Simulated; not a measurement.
For antifluorite Rb₂S, PBEsol (PAW) gives:

* **lattice parameter a**: 7.673 Å
* **bulk modulus B0**: 17.6 GPa
* **cohesive energy**: 2.72 eV/atom
* **band gap at the measured cell**: 2.02 eV

What does r²SCAN (PAW) give for the same quantities?


- lattice constant a: 7.770 Å (rises by 1.3 %)
- bulk modulus: 17.5 GPa (stays essentially unchanged)
- cohesive energy: 2.70 eV/atom (is nearly the same)
- band gap at the measured cell: 2.46 eV (goes up by 0.44 eV)

Changes are worked out from the printed values.

Unless a cell is named, each level is at its own relaxed cell (PBEsol 37.65, r²SCAN 39.09 Å³/atom).

Levels without +SOC have no spin–orbit coupling; where heavier elements are present it shifts gaps, mostly down, and can invert bands. Density-functional gaps are differences of (generalised) Kohn–Sham levels.

The program's density-functional and Hartree–Fock values are scalar-relativistic unless marked +SOC, with PAW data made under PBE.
